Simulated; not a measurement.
## Element substitutions in Te

The parent structure is Te (space group P3_121, No. 152; a = 4.317 Å, c = 5.955 Å; made of chains).

Each row replaces one element on all its sites; cell and atoms are relaxed.

All numbers come from PBEsol/PAW, scalar-relativistic without spin-orbit coupling, earlier PAW set.

Candidates:
(a) Te → Ge
(b) Te → Sn
(c) Te → W
(d) Te → Pd

Before the change:

```
Quantity           Result
---------------  --------
Volume per atom  32.04 Å³
```

### Question
Order them by volume per atom, lowest first.

### Answer
(d) Te → Pd (14.55 Å³), (c) Te → W (16.10 Å³), (a) Te → Ge (18.99 Å³), (b) Te → Sn (27.83 Å³)

Stability against distortions was not tested. As relaxed here, Ge, Sn and W are hypothetical phases, not in the database extracts checked. The final runs are not spin-polarised. Ge (to Pm-3m), Sn (to R-3m), W (to R-3m) and Pd (to Fm-3m) changed shape or symmetry markedly on relaxing and may have left the parent's structure type. No dispersion term is included in the PBEsol runs.
